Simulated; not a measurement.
This concerns the energy of the free Si(111) sheet (cell A) over Si (diamond, Fd-3m). Reaction: 2 Si (diamond) → cell A. A negative value means that the right-hand side lies lower. The value is per atom of the right-hand side.

Cell A: a sheet of composition Si2 laid out as a (111) plane of Si (diamond, Fd-3m), 2 atoms, hexagonal cell of 3.87 Å (13.0 Å²), symmetry P-3m1 within 0.02 Å, 0.5 Å thick under 16 Å of vacuum, in-plane vectors held at the crystal's; planes from bottom to top: Si × 2; all atoms within 0.5 Å of the crystal's sites, in a cell too small to show a reconstruction, which faces of such crystals often take at lower energy; a model cell; spin state with PBE: run without spin, k-point mesh 9×9×1.
```
CELL_PARAMETERS angstrom
      3.86767     0.00000     0.00000
     -1.93383     3.34950     0.00000
      0.00000     0.00000    16.78358
ATOMIC_POSITIONS crystal
  Si 0.00000 0.00000 0.48652
  Si 0.33333 0.66667 0.51348
```

Reference: Si (diamond, Fd-3m), 2 atoms in the cell, the relaxed perfect crystal repeated, atoms not moved again, k-point mesh 9×9×9 on the run's own vectors.

Computed with an electronic-structure code (plane waves, PAW), its PAW set soft_1, cutoff 420 eV, 500 eV for r2SCAN. The structures are at rest with PBE, within the held lattices; other levels are single points on them. HSE06 runs on coarser k-point meshes, mended by the PBE difference between the two meshes. Neutral cells; Fermi-Dirac smearing of at most 0.05 eV in the solids, energies taken to zero width. The lattices are those relaxed with PBE or held as stated, so at other levels the solids can be strained, which adds to the spread. A dispersion term (D3(BJ), or D4 for r2SCAN) was computed beside these levels and is taken off wherever the name lacks it. Space groups of crystals are read within 0.01 Å. Nuclei at rest; no vibrational terms. Cell A is buckled silicene, whose bands touch at the K point with PBE and HSE06 alike; partly filled levels show up only in the PBE run because the coarser HSE06 mesh (5×5×1) misses that point. Cell A has symmetry P-3m1 within 0.02 Å and got no random move, so less symmetric positions, which may lie lower, weren't tried.

Estimate the value that PBE returns for this input.

642 meV/atom, for 2 Si (diamond) → cell A.

How does the value move with the functional?


| Functional | value (meV/atom) | less PBE |
|---|---|---|
| r2SCAN | 714 | 72 |
| HSE06 | 730 | 88 |

The levels shown span 88 meV/atom, from PBE (642) to HSE06 (730).

The program is an electronic-structure code.
